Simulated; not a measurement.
Dislocation cores: BaF2 (fluorite), {110} screw dipole

Method: PBE (plane waves to 420 eV, PAW).

Two lines of opposite Burgers vector (4.417 Å) along the third cell vector, in a periodic array with alternating signs; 72 atoms, 1 lattice period(s) along the line, lines started 12.493 Å apart from the isotropic elastic field, cell sheared by the plastic strain and held. Neutral cell; one period admits no reconstruction along the line. Start: start 0.03 of the period along x. The relaxation kept the symmetry of its start, so a lower minimum of less symmetry isn't excluded. k-points: Γ-centred 1×1×5 mesh; occupations: Fermi-Dirac, 0.050 eV; spin polarisation not allowed. Scalar-relativistic, no spin-orbit coupling.

This is the lowest structure found from a few starts, not a proven ground state.

```json
{
  "energy over the perfect cell per length of line (core and elastic energy of this array)": "0.491 eV/Å",
  "distance_between_the_nearest_two_lines_after_relaxation": "12.5 Å",
  "pressure_of_the_held_cell": "0.43 GPa",
  "place_of_the_lines_against_their_start": "moved by about 2 Å",
  "number of neighbours within 3.147 Å": "5 for 2 atoms, 6 for 10 atoms, 7 for 14 atoms, 8 for 40 atoms, 9 for 4 atoms, 10 for 2 atoms",
  "mean Ba-F distance (least to greatest)": "2.705 Å (2.472 to 3.001)",
  "mean F-F distance (least to greatest)": "3.021 Å (2.775 to 3.139)",
  "Kohn-Sham gap of the cell on its k-mesh": "6.06 eV",
  "weight_of_the_highest_filled_level_on_the_atoms_near_the_cores": "0.97",
  "weight_of_the_lowest_empty_level_on_the_atoms_near_the_cores": "0.39"
}
```
